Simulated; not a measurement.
Take CdSe in the zinc blende structure (space group F-43m, No. 216; a = 6.0820 Å) as the base. Axes: x, y, z lie along the cube axes.

Level of theory: PBEsol/PAW, no SOC, earlier PAW set.

Base values:

The volume per atom is 28.12 Å³ and the band gap is 0.48 eV. The valence-band top at Γ is 0.00, 0.00, 0.00 eV.

The change: biaxial strain −3.74 %, plane normal [111], relaxed out of plane (Cartesian); in-plane vectors clamped, the third vector and the atoms free.

Problem. What does the calculation give for the volume per atom after the change?

Solution. The volume per atom falls by 1.17 Å³, from 28.12 Å³ to 26.95 Å³.

Problem. Predict the new band gap.

Solution. The band gap drops by 0.11 eV to 0.37 eV.

Problem. How does this affect the valence-band top at Γ?

Solution. The valence-band top at Γ (three highest levels, from the VBM) changes from 0.00, 0.00, 0.00 eV to 0.00, 0.00, -0.41 eV.

No phonon test of stability was made.
